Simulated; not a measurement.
Cell and atoms of amorphous In$_{9}$Ga$_{9}$Zn$_{9}$O$_{36}$H:

```
CELL_PARAMETERS angstrom
      9.11651     0.09053    -0.04353
      0.09053     9.65604     0.07288
     -0.04353     0.07288     9.40606
ATOMIC_POSITIONS crystal
  In 0.35519 0.14764 0.93394
  In 0.84973 0.52323 0.78713
  In 0.08800 0.75932 0.37516
  In 0.20219 0.06697 0.54167
  In 0.23922 0.54920 0.82317
  In 0.97901 0.42359 0.11187
  In 0.50535 0.07712 0.25349
  In 0.29131 0.79152 0.08987
  In 0.68496 0.28094 0.01324
  Ga 0.14835 0.14594 0.22792
  Ga 0.86128 0.12927 0.52080
  Ga 0.77849 0.61819 0.28807
  Ga 0.58547 0.63225 0.97997
  Ga 0.44674 0.64695 0.44725
  Ga 0.36752 0.37970 0.53708
  Ga 0.55826 0.10495 0.66795
  Ga 0.01843 0.41621 0.48696
  Ga 0.70614 0.80657 0.53162
  Zn 0.06858 0.27857 0.76845
  Zn 0.95549 0.07544 0.95370
  Zn 0.36181 0.42725 0.17768
  Zn 0.92956 0.75809 0.03128
  Zn 0.83775 0.99152 0.25825
  Zn 0.40506 0.82648 0.72670
  Zn 0.65745 0.34572 0.39206
  Zn 0.05821 0.85646 0.74312
  Zn 0.64482 0.94510 0.95839
  O  0.44737 0.95400 0.07717
  O  0.65979 0.61701 0.44558
  O  0.29977 0.06688 0.33916
  O  0.98348 0.55735 0.34662
  O  0.14722 0.85308 0.56262
  O  0.30864 0.70817 0.30944
  O  0.03908 0.47969 0.67738
  O  0.23804 0.76846 0.85166
  O  0.69512 0.13629 0.34913
  O  0.82482 0.72477 0.68265
  O  0.01050 0.57692 0.95417
  O  0.36396 0.03983 0.71227
  O  0.39155 0.58258 0.03278
  O  0.77219 0.06222 0.07531
  O  0.83753 0.81632 0.36972
  O  0.01198 0.11008 0.67220
  O  0.90962 0.89354 0.87735
  O  0.84249 0.32455 0.51565
  O  0.65756 0.47474 0.88695
  O  0.57485 0.78548 0.85945
  O  0.07390 0.82658 0.16215
  O  0.00203 0.08801 0.36271
  O  0.26006 0.33128 0.83798
  O  0.15494 0.08865 0.03788
  O  0.16430 0.33908 0.20310
  O  0.18676 0.29943 0.50635
  O  0.91160 0.29141 0.93232
  O  0.58671 0.13738 0.86186
  O  0.76334 0.42088 0.20087
  O  0.35530 0.55644 0.61557
  O  0.49932 0.81924 0.53847
  O  0.72419 0.00317 0.60428
  O  0.45361 0.44806 0.36439
  O  0.73092 0.69983 0.10917
  O  0.52572 0.26212 0.56316
  O  0.47254 0.25549 0.10932
  H  0.81785 0.79432 0.76092
```

Computed with PBE, scalar-relativistic without spin-orbit coupling (plane waves to 420 eV, PAW). Neutral PBE cell, which sets geometry, pressure and energy: sampling: a 2×2×2 Γ-centred mesh; Fermi-Dirac width 0.02 eV; collinear spin, started from a total moment of 1 μB. The usual formal charges leave 1 electrons over, so the level spacing at the Fermi energy parts defect or band states and needn't be the band gap.

The cell was made by melting and quenching with the CHGNet potential and then relaxed with DFT. O atoms were pushed apart under 1.9 Å during the dynamics, to hinder bonds among them. The hot cell started wider than the set density and was brought back towards it in steps. It is the lowest in DFT energy of 2 quenches. It is a model cell: composition and starting density were chosen by hand, and all elements were melted together. No dispersion term was used. Its density started from a set value of 5.87 and ended at 5.67 g/cm³. The quench (nominally 350 K/ps over its main leg) was far faster than any real one, so the model tends to hold more defects than a real film. Values belong to this one cell and scatter from quench to quench. Volume and shape were free in the relaxation.

Task: Give the pressure, the energy against reference phases and the spacing of the highest filled and lowest empty levels.

Result: 
```json
{
  "Pressure on a 2×2×2 Γ-centred mesh": "0.06 GPa",
  "Largest force and stress component on that mesh (the relaxation ran on the zone centre alone)": "0.11 eV/Å and 0.1 GPa",
  "Energy relative to spinel ZnGa2O4 + bixbyite In2O3 + wurtzite ZnO + H2 gas (lowest mix at this level among the phases computed, not always the ambient ones)": "0.153 eV/atom",
  "Level spacing at the Fermi energy on a 2×2×2 Γ-centred mesh (PBE)": "within the smearing (under twice its width)",
  "net_moment": "0.00 μB"
}
```

The spare electrons fill defect levels or the bottom of the conduction band, and the levels at the Fermi energy are partly filled.

Bonds are counted up to In-In 3.12 Å, In-Ga 2.90 Å, In-Zn 2.90 Å, In-O 2.78 Å, In-H 2.08 Å, Ga-Ga 2.68 Å, Ga-Zn 2.68 Å, Ga-O 2.36 Å, Ga-H 1.84 Å, Zn-Zn 2.68 Å, Zn-O 2.34 Å, Zn-H 1.84 Å, O-O 1.58 Å, O-H 1.16 Å, H-H 0.90 Å. Two cations that share two anions don't count as bonded, nor two that share one unless they lie closer than In-In 3.04 Å, In-Ga 2.82 Å, In-Zn 2.82 Å, Ga-Ga 2.61 Å, Ga-Zn 2.61 Å, Zn-Zn 2.61 Å.
